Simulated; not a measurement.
## Ta: Ta → Y

The parent structure is Ta in the bcc (W type) structure (space group Im-3m, No. 229; a = 3.282 Å).

The change: every Ta is replaced by Y, then cell and atoms are relaxed.

All numbers come from PBEsol (PAW, without spin-orbit coupling). k-mesh 16×16×16 (Γ-centred); smearing 0.05 eV (Fermi–Dirac), for the changed cell.

The volume per atom increases by 13.698 Å³ (17.68 Å³ → 31.37 Å³) and the density falls by 12.29 g/cm³, from 17.00 g/cm³ to 4.71 g/cm³. The space group stays Im-3m (No. 229) and the band gap remains zero.

Final structure:

```xyz
1
Lattice="-1.9868 1.9868 1.9868 1.9868 -1.9868 1.9868 1.9868 1.9868 -1.9868" Properties=species:S:1:pos:R:3 pbc="T T T"
Y      0.0000     0.0000     0.0000
```

Stability against distortions was not tested. Bcc is the high-temperature form of yttrium, which is hcp at room temperature. The final runs are not spin-polarised.
